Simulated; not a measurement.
MoSe2: pressure series

The parent structure is MoSe2 in the 2H-MoS2 type structure (space group P6_3/mmc, No. 194; a = 3.305 Å, c = 13.091 Å; layered, stacked along the Cartesian z axis).

Cell and atoms are relaxed at each pressure.

Calculations: r2SCAN+rVV10 (PAW; 500 eV plane waves; scalar-relativistic without spin-orbit coupling), earlier PAW set.

```json
[
 {"case": "base", "lattice parameter a": "3.305 Å", "band gap": "0.98 eV"},
 {"case": "pressure −1 GPa", "lattice parameter a": "(withheld)", "band gap": "1.10 eV"},
 {"case": "pressure 3 GPa", "lattice parameter a": "(withheld)", "band gap": "0.79 eV"},
 {"case": "pressure 7 GPa", "lattice parameter a": "(withheld)", "band gap": "0.63 eV"},
 {"case": "pressure 15 GPa", "lattice parameter a": "3.178 Å", "band gap": "0.39 eV"},
 {"case": "pressure 30 GPa", "lattice parameter a": "3.089 Å", "band gap": "zero"},
 {"case": "pressure 50 GPa", "lattice parameter a": "3.000 Å", "band gap": "zero"},
 {"case": "pressure 75 GPa", "lattice parameter a": "(withheld)", "band gap": "zero"},
 {"case": "pressure 100 GPa", "lattice parameter a": "2.844 Å", "band gap": "zero"}
]
```

Some entries are withheld; estimate them.


- pressure −1 GPa, lattice parameter a: 3.316 Å
- pressure 3 GPa, lattice parameter a: 3.274 Å
- pressure 7 GPa, lattice parameter a: 3.238 Å
- pressure 75 GPa, lattice parameter a: 2.913 Å

The mesh was chosen for an insulator and is coarse for the gapless case. Load acts through the strain it causes; cell and atoms are relaxed under it. Stability against distortions was not tested. No other phases were tried under pressure. The final runs are not spin-polarised. Gaps under 0.05 eV, about the width of the smearing, are given as zero. The zero or small gap of MoSe2 under pressure 30 GPa and MoSe2 under pressure 50 GPa can change with the level of theory.
